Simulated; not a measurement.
BeTe under load (space group I-4m2), r2SCAN with spin-orbit coupling, rigid bands. Condition of this run: biaxial stress xx = yy = 1 GPa (compression positive) (the target of the relaxation). Band gap 2.00 eV, N_c = 1.91e19 cm⁻³ and N_v = 6.45e18 cm⁻³ at 300 K, conductivity masses along x (a = (0.00, 2.80, 2.85) Å; b = (2.80, 0.00, 2.85) Å; c = (2.80, 2.80, 0.00) Å) of 0.469 mₑ (electrons) and 0.398 mₑ (holes). Take k_BT = 0.02585 eV.

What thermal injection velocity √(2k_BT/πm) limits a ballistic channel along the direction named?

7.86e6 cm/s for electrons and 8.53e6 cm/s for holes, a ratio of √(m_h/m_e) = 0.921, for dilute carriers.

What built-in voltage has an abrupt junction with N_A = 1e16 and N_D = 1e17 cm⁻³, all dopants ionised?

V_bi = E_g/e − (k_BT/e) ln(N_c N_v/(N_A N_D)) = 2.00 − 0.02585 × 11.72 = 1.70 V, for the computed gap.

Find the intrinsic carrier density and the intrinsic Fermi level.

n_i = √(N_c N_v) exp(−E_g/2k_BT) = 1.11e19 × exp(−38.68) = 1.8e2 cm⁻³. The level lies (k_BT/2) ln(N_v/N_c) = -14 meV from mid-gap (positive towards the conduction band). Each 0.1 eV added to the gap lowers n_i by a factor of 6.9.

Rigid bands with the computed gap; masses take one relaxation time for all states.
